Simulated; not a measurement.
## How far PBE and r2SCAN part for InSb, isotropic strain −3.94 %

Take InSb in the wurtzite structure (space group P6_3mc, No. 186; a = 4.6795 Å, c = 7.7000 Å; a cell from a computed database, its experimental status unchecked) as the base.

(Cell as relaxed with PBE.)

Levels (PAW, earlier PAW set): PBE (420 eV, scalar-relativistic without spin-orbit coupling); r2SCAN (500 eV, scalar-relativistic without spin-orbit coupling).

Each level relaxes its own structure.

```
base                      PBE    r2SCAN
-------------------  --------  --------
volume per atom      36.51 Å³  35.24 Å³
lattice parameter a   4.680 Å   4.624 Å
```

The change: an isotropic linear strain of −3.94 %; the atoms relax in the strained cell.

```csv
quantity,PBE,r2SCAN
"pressure (mean of the normal stresses, compression positive)",5.9 GPa,[?]
energy relative to the base (free energy F),+68 meV/atom,[?]
```

Q: What does r2SCAN give?

A: 
- pressure (mean of the normal stresses, compression positive), r2SCAN: 7.0 GPa
- energy relative to the base (free energy F), r2SCAN: +77 meV/atom

PBE's pressure lies 1.05 GPa below r2SCAN's; PBE's energy relative to the base lies 9.3 meV/atom below r2SCAN's. Neither level is exact; r2SCAN is the comparison here, not a measurement.

No phonon test of stability was made. The base started in Cmc2_1 and relaxed to P6_3mc at this level. The final runs are not spin-polarised. This is not the structure that InSb has at room temperature and ambient pressure.
